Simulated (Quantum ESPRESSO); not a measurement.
Density of states of CdS (P6_3mc, 12 atoms in the cell).

```xyz
12
Lattice="4.1185 0.0000 0.0000 -2.0593 3.5668 0.0000 0.0000 0.0000 20.2095" Properties=species:S:1:pos:R:3 pbc="T T T"
Cd     0.0000     0.0000     0.0000
Cd     0.0000     0.0000    10.1047
Cd     2.0593     1.1889    16.8395
Cd     0.0000     2.3778     6.7348
Cd     2.0593     1.1889     3.3649
Cd     0.0000     2.3778    13.4696
S      0.0000     0.0000    17.6752
S      0.0000     0.0000     7.5705
S      2.0593     1.1889    14.3053
S      0.0000     2.3778     4.2005
S      2.0593     1.1889     0.8387
S      0.0000     2.3778    10.9434
```

Level of theory: PBE, GBRV 1.5 ultrasoft (PBE) pseudopotentials (plane waves; Quantum ESPRESSO).

SCF settings: ecutwfc = 40 Ry; ecutrho = 200 Ry; occupations = smearing; smearing = gaussian; degauss = 0.0099958 Ry; potentials = {Cd: cd_pbe_v1.uspp.F.UPF, S: s_pbe_v1.4.uspp.F.UPF}; K_POINTS = automatic 4 4 1 0 0 0; conv_thr = 1e-10 Ry. Keys of the DOS step: nscf.calculation = nscf; nscf.nbnd = 66; nscf.startingwfc = random; nscf.diago_thr_init = 1e-06; nscf.diagonalization = cg; nscf.K_POINTS = automatic 9 9 3 0 0 0; dos.x.fildos = dos.dat; dos.x.Emin = -15 eV; dos.x.Emax = 30 eV; dos.x.DeltaE = 0.05 eV; dos.x.ngauss = 0; dos.x.degauss = 0.00147 Ry.

The starting cell was generated: these elements placed on a structure prototype, without a prior relaxation; it need not be a known phase or ordering of this composition. Its lattice was rescaled by a random factor within 2.5 % of one.

Total DOS (both spins), as means of the tabulated values in each energy bin; the zero is the program's Fermi level or highest filled level, and the curve is cut to this window:

(E (eV), states/eV/cell): (-7.75, 48.3); (-7.25, 11.0); (-6.75, 0.00); (-6.25, 0.00); (-5.75, 0.00); (-5.25, 0.00); (-4.75, 8.11); (-4.25, 6.41); (-3.75, 1.76); (-3.25, 6.94); (-2.75, 11.4); (-2.25, 14.4); (-1.75, 11.7); (-1.25, 9.68); (-0.75, 1.93); (-0.25, 0.00); (0.25, 0.00); (0.75, 0.02); (1.25, 1.31); (1.75, 0.08); (2.25, 0.57); (2.75, 4.75)

The gap on the 9 9 3 mesh of the DOS step is 1.13 eV. Few k-points sample the steep bottom of the conduction band and the broadening is narrow, so the peak and dip between 1 and 2.5 eV come from the mesh.
